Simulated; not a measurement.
Cell and atoms of liquid or glassy (it is in mid-quench) Si27O24N20: The frame is taken from the quench, at a set temperature of 1485 K (the ramp that ends there ran at a mean of 2058 K), run with the CHGNet potential and a short-range wall. O and N atoms were pushed apart under 1.9 Å during the dynamics, to hinder bonds among them. The volume is set by the preparation, not predicted. It is a model cell: composition and starting density were chosen by hand, and all elements were melted together. The stretch lasted under a few ps.

```yaml
crystal:
  lattice:
    - [9.52761, 0.00000, 0.00000]
    - [0.00000, 9.52761, 0.00000]
    - [0.00000, 0.00000, 9.52761]
  atoms:
    - { symbol: Si, position: [0.37162, 0.24058, 0.29467] }
    - { symbol: Si, position: [0.36043, 0.64334, 0.91254] }
    - { symbol: Si, position: [0.54878, 0.42668, 0.85539] }
    - { symbol: Si, position: [0.44151, 0.06926, 0.05068] }
    - { symbol: Si, position: [0.58759, 0.73652, 0.89799] }
    - { symbol: Si, position: [0.97154, 0.31816, 0.90187] }
    - { symbol: Si, position: [0.80047, 0.69674, 0.65200] }
    - { symbol: Si, position: [0.97192, 0.50577, 0.11748] }
    - { symbol: Si, position: [0.13833, 0.16558, 0.52104] }
    - { symbol: Si, position: [0.13069, 0.74101, 0.35190] }
    - { symbol: Si, position: [0.64105, 0.05807, 0.79897] }
    - { symbol: Si, position: [0.93370, 0.93255, 0.71296] }
    - { symbol: Si, position: [0.29252, 0.62012, 0.63489] }
    - { symbol: Si, position: [0.80041, 0.37053, 0.65149] }
    - { symbol: Si, position: [0.53234, 0.87370, 0.62146] }
    - { symbol: Si, position: [0.21219, 0.09082, 0.81292] }
    - { symbol: Si, position: [0.66141, 0.15643, 0.44294] }
    - { symbol: Si, position: [0.25337, 0.39784, 0.84175] }
    - { symbol: Si, position: [0.71989, 0.26690, 0.07622] }
    - { symbol: Si, position: [0.91096, 0.94527, 0.42029] }
    - { symbol: Si, position: [0.43078, 0.79226, 0.20277] }
    - { symbol: Si, position: [0.54182, 0.63731, 0.45162] }
    - { symbol: Si, position: [0.79502, 0.47465, 0.35412] }
    - { symbol: Si, position: [0.25706, 0.35830, 0.09965] }
    - { symbol: Si, position: [0.13517, 0.42450, 0.32450] }
    - { symbol: Si, position: [0.19948, 0.84638, 0.64846] }
    - { symbol: Si, position: [0.39649, 0.09439, 0.55201] }
    - { symbol: O, position: [0.31195, 0.02797, 0.91903] }
    - { symbol: O, position: [0.38681, 0.58030, 0.50277] }
    - { symbol: O, position: [0.09619, 0.34280, 0.46473] }
    - { symbol: O, position: [0.85342, 0.56600, 0.21410] }
    - { symbol: O, position: [0.26490, 0.14457, 0.39261] }
    - { symbol: O, position: [0.41693, 0.31535, 0.87324] }
    - { symbol: O, position: [0.78266, 0.27584, 0.50352] }
    - { symbol: O, position: [0.00638, 0.84897, 0.32402] }
    - { symbol: O, position: [0.22937, 0.47172, 0.68448] }
    - { symbol: O, position: [0.26369, 0.76329, 0.25699] }
    - { symbol: O, position: [0.81096, 0.05002, 0.77115] }
    - { symbol: O, position: [0.92104, 0.76945, 0.78322] }
    - { symbol: O, position: [0.73131, 0.63973, 0.84049] }
    - { symbol: O, position: [0.93475, 0.30826, 0.73540] }
    - { symbol: O, position: [0.06750, 0.57502, 0.30739] }
    - { symbol: O, position: [0.65896, 0.38073, 0.73576] }
    - { symbol: O, position: [0.43862, 0.95627, 0.18334] }
    - { symbol: O, position: [0.88437, 0.21847, 0.00463] }
    - { symbol: O, position: [0.77428, 0.31743, 0.23266] }
    - { symbol: O, position: [0.62030, 0.52246, 0.34630] }
    - { symbol: O, position: [0.54523, 0.75166, 0.32261] }
    - { symbol: O, position: [0.96823, 0.48610, 0.93708] }
    - { symbol: O, position: [0.76430, 0.02971, 0.35643] }
    - { symbol: O, position: [0.62921, 0.38877, 0.00713] }
    - { symbol: N, position: [0.83871, 0.53330, 0.56187] }
    - { symbol: N, position: [0.35379, 0.20277, 0.13289] }
    - { symbol: N, position: [0.11537, 0.96627, 0.75062] }
    - { symbol: N, position: [0.99122, 0.05789, 0.52860] }
    - { symbol: N, position: [0.32502, 0.42131, 0.27566] }
    - { symbol: N, position: [0.14932, 0.25665, 0.86646] }
    - { symbol: N, position: [0.26264, 0.18080, 0.64631] }
    - { symbol: N, position: [0.29805, 0.74157, 0.77423] }
    - { symbol: N, position: [0.46981, 0.69456, 0.04455] }
    - { symbol: N, position: [0.62634, 0.72887, 0.58837] }
    - { symbol: N, position: [0.49584, 0.17439, 0.40592] }
    - { symbol: N, position: [0.58126, 0.08371, 0.61420] }
    - { symbol: N, position: [0.17894, 0.72365, 0.52077] }
    - { symbol: N, position: [0.56327, 0.89362, 0.82439] }
    - { symbol: N, position: [0.60066, 0.11628, 0.98469] }
    - { symbol: N, position: [0.86339, 0.85047, 0.56048] }
    - { symbol: N, position: [0.07255, 0.36839, 0.16692] }
    - { symbol: N, position: [0.24917, 0.51030, 0.96785] }
    - { symbol: N, position: [0.48922, 0.57973, 0.81258] }
    - { symbol: N, position: [0.37980, 0.91534, 0.54863] }
```

Computed with PBE, scalar-relativistic without spin-orbit coupling (plane waves to 420 eV, PAW). Sampling: the zone centre alone; Fermi-Dirac width 0.1 eV; no spin polarisation.

What static pressure (without the ions' kinetic part) does the frame have on this sampling and cutoff?

2.90 GPa

Which atoms bear the largest forces, and how large is the r.m.s. force component?

O28 (6.52 eV/Å along [0.73, -0.20, 0.65]), Si18 (5.95 eV/Å along [0.28, -0.45, -0.85]), Si16 (5.87 eV/Å along [-0.16, 0.87, -0.47]), Si17 (5.15 eV/Å along [0.83, -0.44, 0.34]), Si5 (4.92 eV/Å along [0.52, -0.79, -0.32]), Si25 (4.88 eV/Å along [0.86, -0.45, 0.23]), Si1 (4.74 eV/Å along [0.14, 0.39, 0.91]), O42 (4.74 eV/Å along [0.21, 0.96, 0.17]). The r.m.s. component is 1.85 eV/Å.
